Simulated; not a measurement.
**Heterobilayers with HfS2**

Plane-wave PAW runs of the program at PBE+D3(BJ), 420 eV, without spin–orbit coupling; bilayers in 1×1 cells each in the registry named, which need not be the lowest; interaction energies of the frozen layers; gaps on sampled points. Unlike sheets are strained to one cell, and sheets marked ML, silicene, germanene, stanene, blue-P, arsenene, antimonene, bismuthene, InS, InTe and GaTe are predicted or substrate-bound forms, here free.

| bilayer | spacing (Å) | interaction (meV/Å²) | PBE gap (eV) | HSE06 gap (eV) |
|---|---|---|---|---|
| HfS2 on PtSe2, parallel; PtSe2 octahedral (1T); HfS2 octahedral (1T); facing atoms over hollows or bridges | ? | ? | ? | 1.10 |
| SnS2 on HfS2, parallel; HfS2 octahedral (1T); SnS2 octahedral (1T); facing atoms over hollows or bridges | ? | ? | 1.11 | 1.94 |
| MoTe2 on HfS2, antiparallel, shifted by (1/3,2/3); HfS2 octahedral (1T); MoTe2 trigonal-prismatic (1H); facing atoms over hollows or bridges | 3.03 | -28.0 | 0.05 | 0.37 |
| TiSe2 on HfS2, parallel; HfS2 octahedral (1T); TiSe2 octahedral (1T); facing atoms over hollows or bridges | 2.88 | -26.0 | – | – |

**Question.** Some entries are withheld; supply them.

**Answer.** 
- HfS2 on PtSe2, parallel; PtSe2 octahedral (1T); HfS2 octahedral (1T); facing atoms over hollows or bridges, spacing (Å): 2.80
- HfS2 on PtSe2, parallel; PtSe2 octahedral (1T); HfS2 octahedral (1T); facing atoms over hollows or bridges, interaction (meV/Å²): -25.5
- HfS2 on PtSe2, parallel; PtSe2 octahedral (1T); HfS2 octahedral (1T); facing atoms over hollows or bridges, PBE gap (eV): 0.45
- SnS2 on HfS2, parallel; HfS2 octahedral (1T); SnS2 octahedral (1T); facing atoms over hollows or bridges, spacing (Å): 2.89
- SnS2 on HfS2, parallel; HfS2 octahedral (1T); SnS2 octahedral (1T); facing atoms over hollows or bridges, interaction (meV/Å²): -21.5
